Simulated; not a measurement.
We look at the energy of the reaction as written. Reaction: 1/4 cell B + 3/8 N2 (gas) → cell A. A negative value means that the right-hand side lies lower.

Cell A: a slab of Mo (bcc, Im-3m) cut along (110), 6 atoms, oblique cell of 3.16 × 2.74 Å (7.1 Å²), symmetry Cm within 0.02 Å, 10.0 Å thick under 16 Å of vacuum, in-plane vectors held at the crystal's; planes from bottom to top: Mo × 5 | N, its two faces unlike (dipole correction applied); added, foreign or displaced atoms, above the top plane: N bound to 3 Mo at 1.95–1.99 Å; spin state with PBE: run without spin, k-point mesh 18×21×1.
```
Mo5N
1.0
    3.16112     0.00000     0.00000
    1.58056     2.23525     0.00000
    0.00000     0.00000    26.40212
Mo N
5 1
Cartesian
 -0.00010   0.05740   8.11306
  1.58046   0.05744  10.24925
  0.00002   0.05578  12.48886
  1.58066   0.03854  14.73253
  0.00007  -0.08383  17.07928
  1.58057   0.43348  18.09160
```

Cell B: a slab of Mo (bcc, Im-3m) cut along (110), 21 atoms, oblique cell of 6.32 × 5.48 Å (28.3 Å²), symmetry Cm within 0.02 Å, 9.9 Å thick under 16 Å of vacuum, in-plane vectors held at the crystal's; planes from bottom to top: Mo4 × 5 | N, its two faces unlike (dipole correction applied); added, foreign or displaced atoms, above the top plane: N bound to 3 Mo at 1.95–2.14 Å; spin state with PBE: run without spin, k-point mesh 9×10×1.
```xyz
21
Lattice="6.3222 0.0000 0.0000 3.1611 4.4705 0.0000 0.0000 0.0000 26.4021" Properties=species:S:1:pos:R:3 pbc="T T T"
Mo     0.0030     0.0056     8.1092
Mo     3.1583     0.0056     8.1094
Mo     1.5805     2.2510     8.0900
Mo     4.7417     2.2285     8.0885
Mo     6.3227     2.2412    10.2402
Mo     3.1606     2.2414    10.2398
Mo     4.7417     0.0068    10.2311
Mo     1.5806     0.0024    10.2109
Mo    -0.0076     0.0081    12.4863
Mo     3.1688     0.0089    12.4862
Mo     1.5806     2.2247    12.4678
Mo     4.7418     2.2586    12.4681
Mo     6.3266     2.2418    14.7563
Mo     3.1567     2.2417    14.7568
Mo     4.7419    -0.0119    14.6686
Mo     1.5806     0.0071    14.7157
Mo     0.0085     0.0183    16.9567
Mo     3.1520     0.0185    16.9562
Mo     1.5806     2.3112    16.9260
Mo     4.7418     2.1258    16.8273
N      1.5802     0.4760    18.0208
```

Reference: an isolated N2 molecule (singlet) in a box of 11 × 11 × 13 Å.

Plane-wave PAW calculations with the program, its PAW set soft_1, cutoff 420 eV, 500 eV for r2SCAN. The structures are at rest with PBE, within the held lattices; other levels are single points on them. Neutral cells; Fermi-Dirac smearing of at most 0.10 eV in the solids, energies taken to zero width. The lattices are those relaxed with PBE, so at other levels the solids can be strained, which adds to the spread. Larger cells are relaxed from a start prepared with the learned potential CHGNet till forces fall under 0.03 eV/Å, which some starts already meet. A dispersion term (D3(BJ), or D4 for r2SCAN) was computed beside these levels and is taken off wherever the name lacks it. Space groups of crystals are read within 0.01 Å. Nuclei at rest; no vibrational terms. No structure search was made; lower ones may exist. No Hubbard U is applied. Values are for these cell sizes. The cells' k-point meshes differ in density, so the last digit is unsettled. Cell A has symmetry Cm within 0.02 Å and got no random move, so less symmetric positions, which may lie lower, weren't tried. Cell B has symmetry Cm within 0.02 Å and got no random move, so less symmetric positions, which may lie lower, weren't tried.

What is the computed value (r2SCAN)?

-0.31 eV, for 1/4 cell B + 3/8 N2 (gas) → cell A.

How does the value move with the functional?


| Method | value (eV) | less r2SCAN |
|---|---|---|
| PBE | -0.21 | 0.10 |

Both levels give a negative value, and r2SCAN's is lower by about 0.1 eV. These rows don't show which is nearer the truth.
